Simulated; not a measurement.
The reference is CsSnI3 in the cubic perovskite structure (space group Pm-3m, No. 221; a = 6.131 Å). Axes: x, y, z lie along the cube axes.

The values are results of PBEsol, scalar-relativistic without spin-orbit coupling, not measurements.

Strains are applied to the cell and any free atomic positions relax; under biaxial strain the out-of-plane vector relaxes too.

One change was made to it. Results:

```csv
quantity,base,after
"pressure (mean of the normal stresses, compression positive)",0.00 GPa,-0.25 GPa
"valley order (the lowest conduction-band minima on the path, energy above the VBM, named in the base's zone)",R along ⟨111⟩ 0.10 eV,R along [111] 0.11 eV
volume per atom,46.08 Å³,46.75 Å³
```

Problem. What was done to the base?
A) biaxial strain +2.50 %, plane normal [111], relaxed out of plane
B) biaxial strain +1.00 %, plane normal [111], relaxed out of plane
C) biaxial strain +2.00 %, plane normal [111], relaxed out of plane
D) biaxial strain +1.50 %, plane normal [111], relaxed out of plane

Solution. C, biaxial strain +2.00 %, plane normal [111], relaxed out of plane. For comparison, the valley order in the other runs: biaxial strain +2.50 %, plane normal [111], relaxed out of plane gives R along [111] 0.12 eV; biaxial strain +1.00 %, plane normal [111], relaxed out of plane gives R along [111] 0.11 eV; biaxial strain +1.50 %, plane normal [111], relaxed out of plane gives R along [111] 0.11 eV.

With I present, leaving out spin-orbit coupling can change the band edges. The levels and masses belong to the bands next to the band gap. Stability against distortions was not tested. Many cubic perovskites are stable only at high temperature; tilts and polar distortions were not tested.
